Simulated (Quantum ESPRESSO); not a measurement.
Input and output of a self-consistent single point for PbSe (Fm-3m, 2 atoms in the cell) (Quantum ESPRESSO).

Level of theory: PBEsol, PSlibrary ultrasoft (PBE) pseudopotentials (plane waves; Quantum ESPRESSO).

```
PbSe
1.0
    0.00000     3.06270     3.06270
    3.06270     0.00000     3.06270
    3.06270     3.06270     0.00000
Pb Se
1 1
Cartesian
  0.00000   0.00000   0.00000
  3.06270   3.06270   3.06270
```

Reference input (self-consistent single point, DFT, PBE, plane waves, PSlibrary ultrasoft (PBE) pseudopotentials): ecutwfc = 55 Ry; ecutrho = 330 Ry; occupations = smearing; smearing = gauss; degauss = 0.000734986 Ry; potentials = {Pb: Pb.pbe-dn-rrkjus_psl.1.0.0.UPF, Se: Se.pbe-n-rrkjus_psl.1.0.0.UPF}; K_POINTS = automatic 6 6 6 0 0 0; conv_thr = 1e-09 Ry; mixing_beta = 0.7. This run's input differs from it in these lines:

```diff
@@ -17,2 +17,3 @@
  degauss = 0.000734986
+ input_dft = 'pbesol'
 /
```

Output (repeated stretches shortened):

```
     Self-consistent Calculation

     iteration #  1     ecut=    55.00 Ry     beta= 0.70

     Threshold (ethr) on eigenvalues was too large:
     Diagonalizing with lowered threshold

     total energy              =    -155.98204908 Ry
     estimated scf accuracy    <       0.05819537 Ry

     iteration #  2     ecut=    55.00 Ry     beta= 0.70

     total energy              =    -155.99635498 Ry
     estimated scf accuracy    <       0.04105759 Ry

     iteration #  3     ecut=    55.00 Ry     beta= 0.70

     total energy              =    -156.00550537 Ry
     estimated scf accuracy    <       0.00039664 Ry

   [... 3 blocks of this kind left out ...]

     iteration #  7     ecut=    55.00 Ry     beta= 0.70

     total energy              =    -156.00560029 Ry
     estimated scf accuracy    <          1.9E-09 Ry

     iteration #  8     ecut=    55.00 Ry     beta= 0.70
     End of self-consistent calculation

     the Fermi energy is     8.0959 ev

!    total energy              =    -156.00560029 Ry
     estimated scf accuracy    <          1.6E-10 Ry
     smearing contrib. (-TS)   =      -0.00000000 Ry
     internal energy E=F+TS    =    -156.00560029 Ry

     convergence has been achieved in   8 iterations

     Forces acting on atoms (cartesian axes, Ry/au):

     atom    1 type  1   force =     0.00000000    0.00000000   -0.00000000
     atom    2 type  2   force =     0.00000000    0.00000000    0.00000000

     Total force =     0.000000     Total SCF correction =     0.000000

          total   stress  (Ry/bohr**3)                   (kbar)     P=      -10.13
  -0.00006887   0.00000000   0.00000000          -10.13        0.00        0.00
   0.00000000  -0.00006887   0.00000000            0.00      -10.13        0.00
   0.00000000   0.00000000  -0.00006887            0.00        0.00      -10.13

   JOB DONE.
```

The run converged in 8 iterations. Against the reference run the pressure goes from 1.68 to -1.01 GPa and the gap on the mesh goes from 0.298 to 0.196 eV.

The starting cell comes from a database of computed structures (which also holds hypothetical and non-ambient phases and stackings), without a prior relaxation at this level. Its lattice was rescaled by a random factor within 2.5 % of one. Spin-orbit coupling is off.
